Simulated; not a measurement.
A structure of Co, three planes-slab on fcc Pd, six planes-slab (a run towards one local minimum of the spacing) (layers strained to one cell; started ferromagnetic) off equilibrium:

```xyz
9
Lattice="2.7188 0.0000 0.0000 -1.3594 2.3545 0.0000 0.0000 0.0000 35.4770" Properties=species:S:1:pos:R:3 pbc="T T T"
Pd     0.0000     1.5697     9.0000
Pd     1.3594     0.7848    11.2453
Pd     0.0000     0.0000    13.4907
Pd     0.0000     1.5697    15.7361
Pd     1.3594     0.7848    17.9815
Pd     0.0000     0.0000    20.2268
Co     1.3594     0.7848    22.4768
Co     0.0000     1.5697    24.4768
Co     1.3594     0.7848    26.4768
```
Starting moments (μB, in the order of the record's atoms Pd Pd Pd Pd Pd Pd Co Co Co): 0.0 0.0 0.0 0.0 0.0 0.0 1.7 1.7 1.7.

Calculation: PBE+D3(BJ) (plane waves to 420 eV, PAW). Scalar-relativistic, without spin–orbit coupling. Its k-point mesh 18×18×1, Fermi–Dirac width 0.05 eV. A dipole correction is on.

Problem. What forces act on the atoms (eV/Å, in the order given)?

Solution. 
| atom | Fx | Fy | Fz |
|---|---|---|---|
| Pd1 | 0.000 | 0.000 | -0.311 |
| Pd2 | 0.000 | 0.000 | 0.165 |
| Pd3 | 0.000 | 0.000 | -0.015 |
| Pd4 | 0.000 | 0.000 | -0.015 |
| Pd5 | 0.000 | 0.000 | -0.123 |
| Pd6 | 0.000 | 0.000 | 1.110 |
| Co7 | 0.000 | 0.000 | -0.056 |
| Co8 | 0.000 | 0.000 | 0.234 |
| Co9 | 0.000 | 0.000 | -0.989 |
